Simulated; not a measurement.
Band structure of FeBiO3 (R3c, 10 atoms in the cell).

```yaml
crystal:
  lattice:
    - [2.77534, 1.60234, 4.60468]
    - [-2.77534, 1.60234, 4.60468]
    - [0.00000, -3.20469, 4.60468]
  atoms:
    - { symbol: Fe, position: [0.22334, 0.22334, 0.22334], spin: 4.0 }
    - { symbol: Fe, position: [0.72334, 0.72334, 0.72334], spin: 4.0 }
    - { symbol: Bi, position: [0.49893, 0.49893, 0.49893] }
    - { symbol: Bi, position: [0.99893, 0.99893, 0.99893] }
    - { symbol: O, position: [0.03615, 0.88483, 0.43368] }
    - { symbol: O, position: [0.43368, 0.03615, 0.88483] }
    - { symbol: O, position: [0.88483, 0.43368, 0.03615] }
    - { symbol: O, position: [0.93368, 0.38483, 0.53615] }
    - { symbol: O, position: [0.38483, 0.53615, 0.93368] }
    - { symbol: O, position: [0.53615, 0.93368, 0.38483] }
```
(The spins are starting values, not results.)

Method of the run: PBE, PAW files (plane waves).

Settings: basis.ecutwfc = 30.9 Ry; kpoints.mp_grid.grid = 3 3 3; hamiltonian.xc = pbe; hamiltonian.pseudopotentials = {kind: paw} (the program's default PAW files); magnetization.spin_polarized = true; scf.occupations.method = fermi_dirac; scf.occupations.width = 0.0007 Ry; kpoints.band_path.path = [[0.0, 0.0, 0.0], [0.5, 0.0, 0.0], [0.5, 0.24739403, -0.24739403]]; kpoints.band_path.npoints = 16.

The starting cell comes from a database of computed structures (which also holds hypothetical and non-ambient phases and stackings), without a prior relaxation at this level. Its lattice was rescaled by a random factor within 2.5 % of one. Spin-orbit coupling is off. The magnetic order is the one reached from the typed start; others were not searched systematically. The program warned that, by what it read of turns of the moments, another magnetic order lies lower.

Levels in eV from the Fermi level, bands 51 to 58 of the first spin channel:
```tsv
point	51	52	53	54	55	56	57	58
Γ	-1.91	-1.82	0.30	0.30	4.20	4.20	4.79	5.08
L	-0.82	-0.82	-0.61	-0.61	2.81	2.81	4.12	4.12
B1	-1.25	-1.25	-0.28	-0.28	2.64	2.64	3.96	3.96
```

Bands cross the Fermi level along this path, so the cell is metallic at this level.

The net moment of the cell came out as 9.41 μB.

Keys are those of the program.
